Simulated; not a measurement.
End structure of Li on the 1x1 (101) surface of anatase TiO2 (cut with top plane O), one in a 1x1 cell, started at the site 'hollow O-O-O over O at depth 4.4 Å':

Host crystal: anatase TiO2, with a band gap (PBE, scalar-relativistic without spin-orbit coupling).

```
CELL_PARAMETERS angstrom
      3.79876     0.00000     0.00000
      1.89938     5.20899     0.00000
      0.00000     0.00000    28.50000
ATOMIC_POSITIONS crystal
  O  0.28178 0.43645 0.33526
  Ti 0.12857 0.74287 0.36727
  O  0.57796 0.84409 0.35911
  O  0.93655 0.12690 0.38395
  Ti 0.39781 0.20438 0.38398
  O  0.22206 0.55589 0.41952
  O  0.43854 0.12291 0.45736
  Ti 0.27171 0.45649 0.48797
  O  0.73360 0.53276 0.49142
  O  0.08580 0.82835 0.50815
  Ti 0.55013 0.89977 0.50929
  O  0.37745 0.24503 0.54470
  O  0.59939 0.80111 0.57913
  Ti 0.42294 0.15401 0.61055
  O  0.90235 0.19526 0.62559
  O  0.24232 0.51516 0.64023
  Ti 0.70461 0.59058 0.62916
  O  0.55862 0.88261 0.66749
  Li 0.04386 0.91218 0.67349
```

Slab: 19 atoms, 9.4 Å thick at the start under the adsorbate (thin: gaps and levels are the slab's own); k 6x4x1, smearing 0.01 eV, dipole-corrected; 7 atoms held, the rest relaxed; held to the part of the start's symmetry that mesh and held atoms allow; spin-polarised, ending with about 0.3 μB a cell, a value that depends on the mesh; orders that need a larger cell were not tried, no spin-orbit, no U, no dispersion correction. The slab shows no gap over 0.04 eV on its mesh. At the end it is bonded to 3 O + 4 Ti. In PBE it is, or lies within 0.03 eV of, the lowest of the starts that converged.

A negative adsorption energy means that the adsorbate is more stable on the surface than in its reference.

Q: Estimate the change of the step from the bottom to the top vacuum level, against the clean slab that the program with PBE returns for this input.

A: -2.41 eV

Q: Give the adsorption energy against an atom of bcc Li at the level PBE.

A: -1.42 eV

Q: Give the work function of the top face at the level PBE.

A: 2.39 eV
